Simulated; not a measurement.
This concerns the formation energy of ScAu (CsCl type, Pm-3m) from the elements. Reaction: Sc (hcp) + Au (fcc) → ScAu (CsCl type). Negative: the products are lower in energy. The value is per atom of the solid.

ScAu (CsCl type, Pm-3m), 2 atoms in the cell, k-point mesh 14×14×14 on the run's own vectors.
```yaml
crystal:
  lattice:
    - [3.40657, 0.00000, 0.00000]
    - [0.00000, 3.40657, 0.00000]
    - [0.00000, 0.00000, 3.40657]
  atoms:
    - { symbol: Sc, position: [0.50000, 0.50000, 0.50000] }
    - { symbol: Au, position: [0.00000, 0.00000, 0.00000] }
```

Sc (hcp, P6₃/mmc), 2 atoms in the cell, k-point mesh 24×24×12 on the run's own vectors. Conventional cell: a = 3.3177 Å, b = 3.3177 Å, c = 5.1849 Å, α = 90.00°, β = 90.00°, γ = 120.00°.

Au (fcc, Fm-3m), 1 atom in the cell, k-point mesh 24×24×24 on the run's own vectors. Conventional cell: a = b = c = 4.1579 Å, α = β = γ = 90.00°.

Plane-wave PAW calculations with the program, its default PAW set, cutoff 420 eV. The structures are at rest with PBE. Neutral cells; Fermi-Dirac smearing of at most 0.10 eV in the solids, energies taken to zero width. A dispersion term (D3(BJ), or D4 for r2SCAN) was computed beside these levels and is taken off wherever the name lacks it. Nuclei at rest; no vibrational terms. The runs are scalar-relativistic, without spin-orbit coupling.

Problem. What is the computed value (PBE)?

Solution. -0.81 eV/atom, for Sc (hcp) + Au (fcc) → ScAu (CsCl type).
